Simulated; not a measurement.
For TiSi (model structure, started from the CsCl type, Pm-3m, No. 221, 2 atoms in the cell), PBEsol (PAW) gives:

equilibrium lattice constant a: 3.079 Å
enthalpy of formation: -0.353 eV/atom

Problem. What does r²SCAN (plane waves, PAW) give for the same quantities?

Solution. 
- lattice constant a: 3.098 Å (rises by 0.6 %)
- formation enthalpy: -0.231 eV/atom (moves by +0.122 eV/atom)

Changes are worked out from the printed values.

Unless a cell is named, each level is at its own relaxed cell (PBEsol 14.59, r²SCAN 14.87 Å³/atom).

The crystal itself was run without spin with r²SCAN; a magnetic state was not tried in these runs.

The program's density-functional and Hartree–Fock values are scalar-relativistic unless marked +SOC, with PAW data made under PBE.

A model structure was made by putting elements into a prototype or built by hand; it is no filed structure, need not be a known phase, and can be a saddle point held by its symmetry.
